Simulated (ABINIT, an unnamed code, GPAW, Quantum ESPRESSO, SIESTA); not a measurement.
Code comparison for the (110) slab of BaTiO3 (cut from a parent of space group no. 99; 10 atoms in the cell)

Self-consistent single point.

```
CELL_PARAMETERS angstrom
      4.10266     0.00000     0.00000
      0.00000     5.64325     0.00000
      0.00000     0.00000    18.23240
ATOMIC_POSITIONS crystal
  Ba 0.40032 0.11614 0.45889
  Ba 0.41738 0.62556 0.61483
  Ti 0.88616 0.61525 0.45991
  Ti 0.89599 0.13283 0.61566
  O  0.94878 0.36258 0.38869
  O  0.94569 0.87891 0.38419
  O  0.44764 0.61864 0.46086
  O  0.92158 0.87512 0.54394
  O  0.95699 0.40608 0.53769
  O  0.45948 0.11889 0.61271
```

All programs got the same cell, k-point mesh and kind of occupations (in the unnamed code's words: kpoints.mp_grid.grid = 3 3 1; scf.occupations.method = fermi_dirac; scf.occupations.width = 0.1 eV); potentials, basis and cutoffs are each program's usual ones.

| code | model | largest force (eV/Å) | cutoff |
|---|---|---|---|
| GPAW | PBE, GPAW PAW datasets PBE (gpaw-data 1.0.1) | 6.511 | 950 eV |
| Quantum ESPRESSO | PBE, PseudoDojo standard norm-conserving (PBE) pseudopotentials | 6.439 | 85 Ry |
| ABINIT | PBE, PAW (JTH v2.0 PBE PAW) | 6.484 | 30 Ha |
| unnamed code | PBE, PAW files | 6.457 | 420 eV |
| SIESTA | GGA PBE, numerical atomic orbitals TZP, PseudoDojo PBE standard norm-conserving potentials (rewritten from UPF to PSML) | 6.638 | grid 350 Ry |

Size of the force on each atom (eV/Å): Sizes of forces hide their directions.

```
code                Ba1    Ba2    Ti3    Ti4     O5     O6     O7     O8     O9    O10
----------------  -----  -----  -----  -----  -----  -----  -----  -----  -----  -----
GPAW              2.811  1.211  6.511  4.842  2.291  2.367  1.866  3.261  5.665  2.042
Quantum ESPRESSO  2.803  1.365  6.439  4.948  2.386  2.445  1.858  3.296  5.587  1.980
ABINIT            2.800  1.193  6.484  4.887  2.340  2.398  1.835  3.284  5.608  2.015
unnamed           2.803  1.345  6.457  4.924  2.366  2.425  1.854  3.298  5.603  1.991
SIESTA            2.589  0.532  6.638  4.919  2.546  2.525  1.501  3.282  5.702  1.848
```

The spread over the programs that give each value: largest force within 0.199 eV/Å.

The starting cell comes from a database of computed structures (which also holds hypothetical and non-ambient phases and stackings), without a prior relaxation at this level. The slab is cut from that crystal, and its faces are unrelaxed. Its atoms were displaced at random. On the unnamed code's run: Spin polarisation is off, so a magnetic state, if there is one, cannot be reached. The two faces of this cut differ, and no dipole correction was used. In the base run, forces exceed 1 eV/Å. Without a gap this mesh is coarse (it stands for a supercell whose shortest in-plane vector is 12 Å).

Task: Why do the programs differ, and what cannot be compared?

Result: Differences of this kind can come from the potentials, where these differ, and from what each basis and cutoff leave unconverged. The zero of total energies and Fermi levels follows the potentials and each program's conventions, so they are not compared here. SIESTA uses small atom-centred bases, whose incompleteness enters pressures, forces and empty levels differently from a plane-wave cutoff.

The shared mesh is coarse (it stands for a supercell whose shortest vector is 12 Å), so the values are not converged in it.

Left out of this page: CP2K (unsound by tests on forces, stress, charge or solver warnings).

The unnamed code is a program for electronic structure.

Keys are those of the unnamed code.
